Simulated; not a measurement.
```yaml
crystal:
  lattice:
    - [4.21156, 0.00000, 0.00000]
    - [-2.10578, 3.64732, 0.00000]
    - [0.00000, 0.00000, 61.99557]
  atoms:
    - { symbol: In, position: [0.00000, 0.00000, 0.00005] }
    - { symbol: P, position: [0.00000, 0.00000, 0.04178] }
    - { symbol: In, position: [0.66667, 0.33333, 0.05564] }
    - { symbol: P, position: [0.66667, 0.33333, 0.09725] }
    - { symbol: In, position: [0.33333, 0.66667, 0.11114] }
    - { symbol: P, position: [0.33333, 0.66667, 0.15276] }
    - { symbol: In, position: [0.00000, 0.00000, 0.16665] }
    - { symbol: P, position: [0.00000, 0.00000, 0.20828] }
    - { symbol: In, position: [0.66667, 0.33333, 0.22216] }
    - { symbol: P, position: [0.66667, 0.33333, 0.26377] }
    - { symbol: In, position: [0.33333, 0.66667, 0.27773] }
    - { symbol: P, position: [0.33333, 0.66667, 0.31945] }
    - { symbol: In, position: [0.66667, 0.33333, 0.33339] }
    - { symbol: P, position: [0.66667, 0.33333, 0.37511] }
    - { symbol: In, position: [0.33333, 0.66667, 0.38897] }
    - { symbol: P, position: [0.33333, 0.66667, 0.43058] }
    - { symbol: In, position: [0.00000, 0.00000, 0.44447] }
    - { symbol: P, position: [0.00000, 0.00000, 0.48610] }
    - { symbol: In, position: [0.66667, 0.33333, 0.49998] }
    - { symbol: P, position: [0.66667, 0.33333, 0.54161] }
    - { symbol: In, position: [0.33333, 0.66667, 0.55550] }
    - { symbol: P, position: [0.33333, 0.66667, 0.59711] }
    - { symbol: In, position: [0.00000, 0.00000, 0.61106] }
    - { symbol: P, position: [0.00000, 0.00000, 0.65279] }
    - { symbol: In, position: [0.33333, 0.66667, 0.66672] }
    - { symbol: P, position: [0.33333, 0.66667, 0.70844] }
    - { symbol: In, position: [0.00000, 0.00000, 0.72230] }
    - { symbol: P, position: [0.00000, 0.00000, 0.76392] }
    - { symbol: In, position: [0.66667, 0.33333, 0.77780] }
    - { symbol: P, position: [0.66667, 0.33333, 0.81943] }
    - { symbol: In, position: [0.33333, 0.66667, 0.83332] }
    - { symbol: P, position: [0.33333, 0.66667, 0.87494] }
    - { symbol: In, position: [0.00000, 0.00000, 0.88883] }
    - { symbol: P, position: [0.00000, 0.00000, 0.93044] }
    - { symbol: In, position: [0.66667, 0.33333, 0.94440] }
    - { symbol: P, position: [0.66667, 0.33333, 0.98612] }
```

Calculation: PBE (plane waves to 420 eV, PAW). Spin–orbit coupling is left out; PBE gaps are too small against experiment. Its k-point mesh 9×9×1, Fermi–Dirac width 0.01 eV.

Which polytype is this, and how does it compare with the cubic form?

InP 18R (hcccch), stacking ACBACBCBACBABACBAC, hexagonality 33 %, space group R3m (a stacking that need not occur in nature); +1.8 meV/atom against 3C, layer spacing over a = 0.8178 (ideal 0.8165).
